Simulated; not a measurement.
Results of PBEsol (plane waves, PAW) for L1₀ (CuAu-type) TiAl.

Run with plane-wave cutoff 520 eV, 22×22×16 k mesh (along the axes of the cell as run), Fermi–Dirac smearing of 0.039 eV width (set automatically), no spin polarisation, scalar-relativistic PAW data made under PBE.

Computed at the level's own relaxed cell.

Hill averages of the elastic tensor: K = 120.4 GPa, G = 71.8 GPa. Volume 15.775 Å³/atom, mean atomic mass 37.424 u.

Question: Work out the density, the sound velocities of a polycrystal and the elastic Debye temperature, and Pugh's ratio at this level.

Answer: ρ = 1.66054 × 37.424/15.775 = 3.939 g/cm³. v_l = √[(K + 4G/3)/ρ] = 7.407 km/s and v_t = √(G/ρ) = 4.269 km/s. The mean follows from 3/v_m³ = 1/v_l³ + 2/v_t³: v_m = 4.740 km/s. Θ_D = (ħ/k_B) v_m (6π²/V)^(1/3) = 76.38 K Å s/km × 4.740 × 1.5542 Å⁻¹ = 563 K, counting all atoms of the cell. K/G = 1.68, to be set beside Pugh's rough bound of 1.75 between brittle and ductile metals.

The program is a code for electronic structure.
